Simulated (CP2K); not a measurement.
Input and output of a self-consistent single point for MoWSe4 (P3m1, 12 atoms in the cell) (CP2K).

Method: CP2K with vdW-DF2, GPW, DZVP-MOLOPT-SR-GTH basis, GTH-PBE potentials (GTH_POTENTIALS).

```
CELL_PARAMETERS angstrom
      3.27868     0.00000     0.00000
     -1.63934     2.83942     0.00000
      0.00000     0.00000    37.34603
ATOMIC_POSITIONS crystal
  Mo 0.00000 0.00000 0.09392
  Mo 0.33333 0.66667 0.28180
  W  0.00000 0.00000 0.46966
  W  0.33333 0.66667 0.65754
  Se 0.00000 0.00000 0.32610
  Se 0.00000 0.00000 0.70204
  Se 0.33333 0.66667 0.04964
  Se 0.33333 0.66667 0.42516
  Se 0.33333 0.66667 0.13821
  Se 0.33333 0.66667 0.51415
  Se 0.00000 0.00000 0.23751
  Se 0.00000 0.00000 0.61303
```

Reference input (self-consistent single point, DFT PBEsol, GPW, DZVP-MOLOPT-SR-GTH basis, GTH-PBE potentials (GTH_POTENTIALS)): CUTOFF = 500 Ry; REL_CUTOFF = 60 Ry; SMEAR/METHOD = GAUSSIAN; SIGMA = 0.02 eV; KPOINTS/SCHEME = MONKHORST-PACK 6 6 1; GAMMA_CENTERED = T; XC_FUNCTIONAL = PBE:PBESOL; Mo/BASIS_SET = DZVP-MOLOPT-SR-GTH-q14; Mo/POTENTIAL = GTH-PBE-q14; W/BASIS_SET = DZVP-MOLOPT-SR-GTH-q14; W/POTENTIAL = GTH-PBE-q14; Se/BASIS_SET = DZVP-MOLOPT-SR-GTH-q6. This run's input differs from it in these lines:

```diff
@@ -44,6 +44,15 @@
       &XC_FUNCTIONAL
-        &PBE
-          PARAMETRIZATION PBESOL
-        &END PBE
+        &GGA_X_RPW86
+        &END GGA_X_RPW86
+        &PW92
+        &END PW92
       &END XC_FUNCTIONAL
+      &VDW_POTENTIAL
+        DISPERSION_FUNCTIONAL NON_LOCAL
+        &NON_LOCAL
+          TYPE LMKLL
+          KERNEL_FILE_NAME vdW_kernel_table.dat
+          CUTOFF 100
+        &END NON_LOCAL
+      &END VDW_POTENTIAL
     &END XC
```

Log, with long lists cut:

```
 SCF WAVEFUNCTION OPTIMIZATION

  Step     Update method      Time    Convergence         Total energy    Change
     1 NoMix/Diag. 0.20E+00      -     1.63369772      -352.0460847524 -3.52E+02
     2 Broy./Diag. 0.20E+00      -     0.21377551      -353.2102946993 -1.16E+00
     3 Broy./Diag. 0.20E+00      -     0.05445450      -350.4167750386  2.79E+00
     4 Broy./Diag. 0.20E+00      -     0.04574474      -349.9051903430  5.12E-01
     5 Broy./Diag. 0.20E+00      -     0.02388551      -350.4247490988 -5.20E-01
     6 Broy./Diag. 0.20E+00      -     0.00675676      -350.1895901446  2.35E-01
   [... 15 lines left out ...]
    22 Broy./Diag. 0.20E+00      -     0.00000552      -350.2387361978  2.01E-06
    23 Broy./Diag. 0.20E+00      -     0.00000444      -350.2387186281  1.76E-05
    24 Broy./Diag. 0.20E+00      -     0.00000140      -350.2387145896  4.04E-06
    25 Broy./Diag. 0.20E+00      -     0.00000079      -350.2387166536 -2.06E-06
  *** SCF run converged in    25 steps ***

  Overlap energy of the core charge distribution:               0.00000003131159
  Self energy of the core charge distribution:               -621.24599580703193
  Core Hamiltonian energy:                                    139.89107332897612
  Hartree energy:                                             180.99680721067867
  Exchange-correlation energy:                                -50.30554703990995
  Dispersion energy:                                            0.42494562241570
  Smearing free energy correction:                             -0.00000000000000
  Fermi energy:                                                 0.17270153870740

  Total energy:                                              -350.23871665355972
   [... lines left out ...]

 STRESS| Analytical stress tensor [bar]
 STRESS|                        x                   y                   z
 STRESS|      x        1.04066456027E+05   1.12999609800E+01  -2.23518491549E-01
 STRESS|      y        1.12999609800E+01   1.04079465446E+05   1.31494814324E-01
 STRESS|      z       -2.23518491549E-01   1.31494814324E-01   8.20081284833E+04
 STRESS| 1/3 Trace                                             9.67180166523E+04
```

The run converged in 25 iterations. Against the reference run the pressure goes from 1.60 to 9.67 GPa, the largest force goes from 0.470 to 1.456 eV/Å and the gap on the mesh hardly changes (1.247 to 1.237 eV).

The starting cell comes from a database of computed structures (which also holds hypothetical and non-ambient phases and stackings), without a prior relaxation at this level. Its lattice was rescaled by a random factor within 2.5 % of one. Spin-orbit coupling is off. Values carry the incompleteness of an atom-centred basis. The potentials were made for another functional than the one used. With a pressure of about 10 GPa the cell is away from its equilibrium volume at this level. Forces in this geometry exceed 1 eV/Å.

Cost on one core of a shared machine: roughly 5 min.
